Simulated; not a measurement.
**A computed series for BP: thickness series**

The parent structure is BP in the zinc blende structure (space group F-43m, No. 216).

```
BP
1.0
    0.00000     2.27414     2.27414
    2.27414     0.00000     2.27414
    2.27414     2.27414     0.00000
P B
1 1
Direct
  0.75000   0.75000   0.75000
  0.00000   0.00000   0.00000
```

Cartesian axes are those of the cell as printed.

Free-standing slabs (2 atom(s) a layer) normal to [110] with 15 Å of vacuum; in-plane cell held at bulk.

All numbers come from PBE (plane waves to 420 eV, PAW, spin-orbit coupling left out), earlier PAW set.

Question: Only one of these has no band gap. Which?
A. 6 layers
B. 7 layers
C. 4 layers
D. 5 layers
E. 1 layer

Answer: E, 1 layer. Computed: 4 layers: 0.63 eV; 5 layers: 0.55 eV; 7 layers: 0.24 eV; 1 layer: zero; 6 layers: 0.50 eV

Stability against distortions was not tested. All final runs are without spin polarisation. A zero or small gap of BP can be the functional's error rather than a property of the material.

The program is a first-principles code.
